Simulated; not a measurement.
The parent structure is BeSe in the zinc blende structure (space group F-43m, No. 216).

```
CELL_PARAMETERS angstrom
      0.00000     2.56445     2.56445
      2.56445     0.00000     2.56445
      2.56445     2.56445     0.00000
ATOMIC_POSITIONS crystal
  Be 0.00000 0.00000 0.00000
  Se 0.25000 0.25000 0.25000
```

Cartesian axes are those of the cell as printed.

The values are results of Kohn–Sham DFT with the PBEsol functional, run with PAW and 420 eV plane waves, no spin-orbit coupling, not measurements.

For the base:

Pressure: 0.0 kbar
Volume per atom: 16.86 Å³
Smallest direct gap: 4.28 eV

Now apply this change: biaxial strain +2.00 %, plane normal [001], relaxed out of plane (Cartesian); in-plane vectors clamped, the third vector and the atoms free.

Task: Estimate the effect on the pressure.

Result: The pressure (mean of the normal stresses, compression positive) goes from zero to -17.5 kbar.

Task: How does this affect the volume per atom?

Result: The volume per atom rises by 0.39 Å³ to 17.25 Å³.

Task: What happens to the hole mass?

Result: The hole mass is 0.23 mₑ out of plane, 0.46 mₑ in plane (at Γ).

Task: How does this affect the smallest direct gap?

Result: The smallest direct gap drops by 0.29 eV to 3.99 eV.

Masses are band curvatures over ±0.01 Å⁻¹ around the edge. No phonon test of stability was made.
